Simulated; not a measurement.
A self-consistent single point of Nb (Im-3m, 1 atom in the cell) with the unnamed code.

Method: PBE with spin-orbit coupling, PAW files (plane waves; the unnamed code).

```
Nb
1.0
   -1.63400     1.63400     1.63400
    1.63400    -1.63400     1.63400
    1.63400     1.63400    -1.63400
Nb
1
Cartesian
  0.00000   0.00000   0.00000
```

Reference input (self-consistent single point, DFT, PBE, plane waves, PAW files): kpoints.mp_grid.grid = 11 11 11; hamiltonian.xc = pbe; hamiltonian.pseudopotentials = {kind: paw} (an earlier, softer set of the program's PAW files); scf.occupations.method = gaussian; scf.occupations.width = 0.0037 Ry. This run's input differs from it in these lines:

Unnamed-code input:
```diff
@@ -11,3 +11,6 @@
   xc: pbe
-  pseudopotentials: { paw: { folder: ./paw }, kind: paw }
+  pseudopotentials: { paw: { folder: ./paw }, kind: paw_fr }
+magnetization:
+  noncollinear: true
+  spin_orbit: true
 scf:
```

The program printed (abridged):

```
SCF iter   1: F=—  HF=-4553.720851 eV  |F-HF|=—  |Δ(HF+E_count)|=         —  Δρ=7.83e-2  dr2=1.17e0  dr2_m=0.00e0 (ungated)  ethr=3.10e-3  |M|=0.00e0 ∫|m|=0.00e0 μB  |m|>n=0.0e0 m-floor=0.0e0 τ_xc=0.0e0  β_m=0.30  ⟨swp⟩=7.3  Hψ=3418  notcnv=0  defer=4
all-band conjugate gradients solve this SCF's bands
preconditioner: auto → none
   [... lines left out ...]
SCF iter   6: F=—  HF=-4553.289235 eV  |F-HF|=—  |Δ(HF+E_count)|=   7.54e-7  Δρ=2.01e-5  dr2=7.70e-8  dr2_m=0.00e0 (ungated)  ethr=7.69e-10  |M|=0.00e0 ∫|m|=0.00e0 μB  |m|>n=0.0e0 m-floor=0.0e0 τ_xc=0.0e0  β_m=0.76  ⟨swp⟩=8.9  Hψ=3095  notcnv=0
SCF iter   7: F=-4553.289235 eV  HF=-4553.289235 eV  |F-HF|=6.25e-10  |Δ(HF+E_count)|=   2.69e-8  Δρ=2.90e-6  dr2=1.21e-9  dr2_m=0.00e0 (ungated)  ethr=5.92e-10  |M|=0.00e0 ∫|m|=0.00e0 μB  |m|>n=0.0e0 m-floor=0.0e0 τ_xc=0.0e0  ⟨swp⟩=1.6  Hψ=1779  notcnv=0
SCF 1 converged in 7 iterations: F = -4553.289235 eV  dr2 = 1.21e-9
Magnetization: |M| = 0.0000 μB,  M = (+0.0000, +0.0000, +0.0000) μB
Absolute magnetization: 0.0000 μB (∫|m|)
  site 0: m = (+0.0000, +0.0000, +0.0000) μB, |m| = 0.0000 μB  (R = 1.17 Å)
Free energy (F): -4553.289235 eV
Internal energy: -4553.285876 eV  (E = F + TS)
E sigma→0 (E₀):  -4553.287555 eV
Entropy (-TS):   -0.003358 eV (-3.358 meV/atom)
Fermi energy:    18.392966 eV
--- Forces (eV/Å), atoms counted from 1 ---
  atom   1  Nb    -0.00000000     0.00000000     0.00000000
--- Stress (GPa, compression-positive) ---
        7.791279       0.000000      -0.000000
       -0.000000       7.791279       0.000000
       -0.000000       0.000000       7.791279
  P = ⅓ Tr σ = 7.7913 GPa (77.913 kbar)
  The stress holds the Pulay correction. Without it, at fixed plane waves, as pw.x and ABINIT print it: P = 7.7628 GPa
```

The run converged in 7 iterations. Against the reference run the pressure hardly changes (7.75 to 7.79 GPa).

The starting cell has typed, rounded lattice constants, without a prior relaxation at this level. Its lattice was rescaled by a random factor within 2.5 % of one. With a pressure of about 8 GPa the cell is away from its equilibrium volume at this level. The unnamed code's pressure includes its estimate of the finite-basis (Pulay) stress.
